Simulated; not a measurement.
**ZrCl2 (R3m, No. 160): properties by level of theory**

```tsv
level (code)	lattice parameter a (Å)	c axis length (Å)
PBE	3.413	22.458
PBEsol	…	…
r²SCAN+rVV10	…	19.385
```

### Question
Fill in the missing entries.

### Answer

- PBEsol, lattice parameter a (Å): 3.361
- PBEsol, c axis length (Å): 20.662
- r²SCAN+rVV10, lattice parameter a (Å): 3.389

The program's density-functional and Hartree–Fock values are scalar-relativistic unless marked +SOC, with PAW data made under PBE.

The computed numbers hold no vibrational or temperature effects.
